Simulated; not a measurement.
Cell of (SiC)7/(GaN)7 zinc blende (110) superlattice on GaN -2.0% (GaN held in this type, which need not be the stable form), with its geometry taken from a PBE run:

```
CELL_PARAMETERS angstrom
      3.15201     0.00000     0.00000
      0.00000     4.45756     0.00000
      0.00000     0.00000    22.12536
ATOMIC_POSITIONS crystal
  Si 0.00000 0.99017 0.99890
  C  0.50000 0.22474 0.00033
  Si 0.50000 0.48047 0.06836
  C  0.00000 0.72815 0.06724
  Si 0.00000 0.98101 0.13753
  C  0.50000 0.22916 0.13794
  Si 0.50000 0.48016 0.20736
  C  0.00000 0.72865 0.20736
  Si 0.00000 0.98101 0.27718
  C  0.50000 0.22916 0.27678
  Si 0.50000 0.48047 0.34635
  C  0.00000 0.72815 0.34748
  Si 0.00000 0.99017 0.41581
  C  0.50000 0.22474 0.41439
  Ga 0.50000 0.50324 0.48542
  N  0.00000 0.77490 0.48499
  Ga 0.00000 0.01882 0.55998
  N  0.50000 0.27439 0.56103
  Ga 0.50000 0.51923 0.63398
  N  0.00000 0.77435 0.63358
  Ga 0.00000 0.01958 0.70736
  N  0.50000 0.27434 0.70736
  Ga 0.50000 0.51923 0.78074
  N  0.00000 0.77435 0.78113
  Ga 0.00000 0.01882 0.85473
  N  0.50000 0.27439 0.85369
  Ga 0.50000 0.50324 0.92929
  N  0.00000 0.77490 0.92973
```

Calculation: r2SCAN (plane waves to 500 eV, PAW). No spin–orbit coupling. Its k-point mesh 8×6×1, Fermi–Dirac width 0.01 eV.

Task: Give the plane-averaged electrostatic potential energy of an electron along the normal (the smooth PAW potential), about its mean over the cell.

Result: 
```
z (Å) | V (eV)
    0.000 |  -5.40
    0.410 | ############### -0.58
    0.683 | ########################## 3.01
    1.093 | ############## -0.79
    1.502 |  -5.35
    1.912 | ############### -0.70
    2.185 | ########################## 2.98
    2.595 | ################# -0.03
    3.005 |  -5.33
    3.414 | ############ -1.48
    3.688 | ######################### 2.71
    4.097 | ################### 0.67
    4.507 | # -5.12
    4.780 | #### -4.12
    5.190 | ######################## 2.29
    5.600 | ##################### 1.27
    6.009 | ## -4.90
    6.283 | ### -4.58
    6.692 | ###################### 1.72
    7.102 | ###################### 1.85
    7.512 | ### -4.43
    7.785 | # -4.95
    8.195 | #################### 1.08
    8.604 | ####################### 1.98
    8.877 | ######### -2.49
    9.287 | # -5.05
    9.697 | #################### 0.90
   10.107 | ########################## 2.96
   10.380 | ################## 0.32
   10.790 | ########### -1.83
   11.199 | ###################### 1.71
   11.609 | ############################## 4.29
   11.882 | ######################## 2.40
   12.292 | ############ -1.64
   12.702 | ################ -0.25
   13.111 | ############################# 3.96
   13.384 | ############################ 3.52
   13.794 | ############## -0.85
   14.204 | ############# -1.20
   14.477 | ###################### 1.61
   14.887 | ############################# 4.08
   15.297 | ################## 0.39
   15.706 | ########### -1.86
   15.979 | ################# 0.11
   16.389 | ############################# 4.01
   16.799 | ####################### 1.90
   17.209 | ########### -1.77
   17.482 | ############# -1.06
   17.891 | ########################### 3.31
   18.301 | ########################## 3.14
   18.574 | ################# 0.02
   18.984 | ########### -1.75
   19.394 | ####################### 2.11
   19.804 | ############################## 4.22
   20.077 | ####################### 2.00
   20.486 | ########### -1.76
   20.896 | ################# 0.05
   21.306 | ########################### 3.38
   21.579 | ##################### 1.29
   21.989 | ## -4.86
```
